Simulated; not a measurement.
**BeTe, point defects**

Start from a 24-atom supercell of BeTe in the zinc blende structure (space group F-43m, No. 216; a = 5.604 Å) at its relaxed geometry.

One neutral defect a cell, atoms relaxed at fixed cell.

Level of theory: PBEsol, spin-orbit coupling left out.

```csv
change,gap of the supercell,total moment of the cell,pressure
perfect supercell,1.84 eV,–,0.0 GPa
"Be interstitial (started 2.29 Å from the nearest host atom), symmetric start",zero,0.0 μB,0.9 GPa
"Ba on a Be site, symmetric start",1.06 eV,0.0 μB,5.1 GPa
"Te on a Be site (antisite), symmetric start",zero,0.0 μB,3.9 GPa
Cd on a Te site,zero,0.9 μB,0.0 GPa
```

BeTe itself is non-magnetic; other spin states of the defect cells were not ruled out. In so small a cell the defect repeats every few ångströms: this is an ordered compound, not a dilute defect. A case with no gap was solved on a k-mesh chosen for an insulator, which is coarse for it. Defects with a symmetric start kept the site's symmetry and may sit on a saddle; the others started slightly shaken. Spin-orbit coupling, missing from the scalar runs, can matter with Te. Seeded moments were not kept for Be interstitial (started 2.29 Å from the nearest host atom), Ba on a Be site and Te on a Be site (antisite). Gaps under 0.05 eV are given as zero.
